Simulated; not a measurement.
**Rock-salt CsH**

Method: PBEsol (plane waves, PAW).

Run with plane-wave cutoff 520 eV, 10×10×10 k mesh, Fermi–Dirac smearing 0.01 eV, scalar-relativistic PAW data made under PBE.

Cell (relaxed at this level):

```
CELL_PARAMETERS angstrom
      0.00000     3.12657     3.12657
      3.12657     0.00000     3.12657
      3.12657     3.12657     0.00000
ATOMIC_POSITIONS crystal
  Cs 0.00000 0.00000 0.00000
  H  0.50000 0.50000 0.50000
```

| Property | Result |
|---|---|
| band gap | 2.06 eV |
| direct gap at Γ | 7.03 eV |

Note: the volume lies 6 % below that of the published cell.

Spin–orbit coupling is not included.

Computed values are for the static lattice.
